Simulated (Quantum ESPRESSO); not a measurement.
Worked example: self-consistent single point of MgS (F-43m, 2 atoms in the cell) in Quantum ESPRESSO

Method: PBEsol, PseudoDojo standard norm-conserving (PBESOL) pseudopotentials (plane waves; Quantum ESPRESSO 7.5).

This input was run:

```fortran
&CONTROL
    calculation = 'scf'
    prefix = 'run'
    outdir = './tmp/'
    pseudo_dir = './'
    tprnfor = .true.
    tstress = .true.
/
&SYSTEM
    ibrav = 2
    celldm(1) = 10.70764176
    nat = 2
    ntyp = 2
    ecutwfc = 85
    occupations = 'fixed'
    nbnd = 12
/
&ELECTRONS
    conv_thr = 1e-10
    mixing_beta = 0.7
/
ATOMIC_SPECIES
Mg    24.3050  Mg.upf
S     32.0600  S.upf
ATOMIC_POSITIONS {angstrom}
Mg    0.00000000    0.00000000    0.00000000
S    -4.24968000    4.24968000    4.24968000
K_POINTS {automatic}
10 10 10  0 0 0
```

Log, with long lists cut:

```
     G-vector sticks info
     --------------------
     sticks:   dense  smooth     PW     G-vecs:    dense   smooth      PW
     Sum        1345    1345    385                32647    32647    5065

     bravais-lattice index     =            2
     lattice parameter (alat)  =      10.7076  a.u.
     unit-cell volume          =     306.9174 (a.u.)^3
     number of atoms/cell      =            2
     number of atomic types    =            2
     number of electrons       =        16.00
     number of Kohn-Sham states=           12
     kinetic-energy cutoff     =      85.0000  Ry
     charge density cutoff     =     340.0000  Ry
     scf convergence threshold =      1.0E-10
     mixing beta               =       0.7000
     number of iterations used =            8  plain     mixing
     Exchange-correlation= PBESOL
                           (   1   4  10   8   0   0   0)

     crystal axes: (cart. coord. in units of alat)
               a(1) = (  -0.500000   0.000000   0.500000 )
               a(2) = (   0.000000   0.500000   0.500000 )
               a(3) = (  -0.500000   0.500000   0.000000 )

     reciprocal axes: (cart. coord. in units 2 pi/alat)
               b(1) = ( -1.000000 -1.000000  1.000000 )
               b(2) = (  1.000000  1.000000  1.000000 )
               b(3) = ( -1.000000  1.000000 -1.000000 )

     ./Mg.upf
     Pseudo is Norm-conserving, Zval = 10.0
     Using radial grid of 1510 points,  4 beta functions with:

     ./S.upf
     Pseudo is Norm-conserving + core correction, Zval =  6.0
     Using radial grid of 1146 points,  6 beta functions with:

     atomic species   valence    mass     pseudopotential
     Mg               10.00    24.30500     Mg( 1.00)
     S                 6.00    32.06000     S ( 1.00)

     24 Sym. Ops. (no inversion) found

   Cartesian axes

     site n.     atom                  positions (alat units)
         1        Mg     tau(   1) = (   0.0000000   0.0000000   0.0000000  )
         2        S      tau(   2) = (  -0.7500000   0.7500000   0.7500000  )

     number of k points=    47
                       cart. coord. in units 2pi/alat
        k(    1) = (   0.0000000   0.0000000   0.0000000), wk =   0.0020000
        k(    2) = (  -0.1000000   0.1000000  -0.1000000), wk =   0.0160000
        k(    3) = (  -0.2000000   0.2000000  -0.2000000), wk =   0.0160000
   [... 44 lines left out ...]

     Dense  grid:    32647 G-vectors     FFT dimensions: (  45,  45,  45)

     Initial potential from superposition of free atoms

     starting charge      15.9992, renormalised to      16.0000

     Self-consistent Calculation

     iteration #  1     ecut=    85.00 Ry     beta= 0.70
     Davidson diagonalization with overlap
     ethr =  1.00E-02,  avg # of iterations =  5.5

     Threshold (ethr) on eigenvalues was too large:
     Diagonalizing with lowered threshold

     Davidson diagonalization with overlap
     ethr =  7.23E-04,  avg # of iterations =  1.1

     total energy              =    -140.81725088 Ry
     estimated scf accuracy    <       0.11504307 Ry

     iteration #  2     ecut=    85.00 Ry     beta= 0.70
     Davidson diagonalization with overlap
     ethr =  7.19E-04,  avg # of iterations =  2.0

     total energy              =    -140.84608909 Ry
     estimated scf accuracy    <       0.02709417 Ry

     iteration #  3     ecut=    85.00 Ry     beta= 0.70
     Davidson diagonalization with overlap
     ethr =  1.69E-04,  avg # of iterations =  2.6

     total energy              =    -140.85136659 Ry
     estimated scf accuracy    <       0.00047940 Ry

   [... 3 blocks of this kind left out ...]

     iteration #  7     ecut=    85.00 Ry     beta= 0.70
     Davidson diagonalization with overlap
     ethr =  6.40E-10,  avg # of iterations =  1.2

     total energy              =    -140.85139210 Ry
     estimated scf accuracy    <       0.00000002 Ry

     iteration #  8     ecut=    85.00 Ry     beta= 0.70
     Davidson diagonalization with overlap
     ethr =  1.07E-10,  avg # of iterations =  2.0

     End of self-consistent calculation

          k = 0.0000 0.0000 0.0000 (  4015 PWs)   bands (ev):

   -70.4550 -37.4160 -37.4160 -37.4160  -8.2331   3.0324   3.0324   3.0324
     6.3086  10.8631  10.8631  10.8631

          k =-0.1000 0.1000-0.1000 (  4044 PWs)   bands (ev):

   -70.4550 -37.4162 -37.4160 -37.4160  -8.1756   2.5503   2.9969   2.9969
     6.7792  10.7246  10.9867  10.9867

   [... 45 blocks of this kind left out ...]

     highest occupied, lowest unoccupied level (ev):     3.0324    6.3086

!    total energy              =    -140.85139211 Ry
     estimated scf accuracy    <          2.4E-11 Ry

     The total energy is the sum of the following terms:
     one-electron contribution =    -102.62266212 Ry
     hartree contribution      =      50.94944297 Ry
     xc contribution           =     -21.95762388 Ry
     ewald contribution        =     -67.22054908 Ry

     convergence has been achieved in   8 iterations

     Forces acting on atoms (cartesian axes, Ry/au):

     atom    1 type  1   force =     0.00000000    0.00000000    0.00000000
     atom    2 type  2   force =     0.00000000   -0.00000000    0.00000000

     Total force =     0.000000     Total SCF correction =     0.000000

          total   stress  (Ry/bohr**3)                   (kbar)     P=       -4.19
  -0.00002846   0.00000000  -0.00000000           -4.19        0.00       -0.00
   0.00000000  -0.00002846  -0.00000000            0.00       -4.19       -0.00
  -0.00000000  -0.00000000  -0.00002846           -0.00       -0.00       -4.19

   JOB DONE.
```

The run converged in 8 iterations.

The starting cell comes from a database of computed structures (which also holds hypothetical and non-ambient phases and stackings), without a prior relaxation at this level.

Cost on one core of a shared machine: roughly 70 s.
